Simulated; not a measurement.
## Cu3Au: response to strain

Consider Cu₃Au in the Cu3Au type structure (space group Pm-3m, No. 221; a = 3.7808 Å; relaxed with 0.1 eV smearing). Axes: x, y, z lie along the cube axes.

Strains are applied to the cell and any free atomic positions relax; under biaxial strain the out-of-plane vector relaxes too.

The values are results of DFT with PBE, PAW potentials and a 420 eV plane-wave cutoff, no spin-orbit coupling, not measurements.

Candidates:
(a) uniaxial strain ε_xx = −1.26 %
(b) biaxial strain −0.22 %, plane normal [001], relaxed out of plane
(c) uniaxial strain ε_yy = +3.63 %
(d) isotropic strain −2.72 %

Notes on the quantities. energy relative to the base: free energy F.

**Question.** Order them by energy relative to the base, lowest first.

**Answer.** (b) biaxial strain −0.22 %, plane normal [001], relaxed out of plane (+0.1 meV/atom), (a) uniaxial strain ε_xx = −1.26 % (+1.2 meV/atom), (c) uniaxial strain ε_yy = +3.63 % (+9.3 meV/atom), (d) isotropic strain −2.72 % (+45 meV/atom)

Whether these cells are dynamically stable was not tested. The final runs are not spin-polarised.
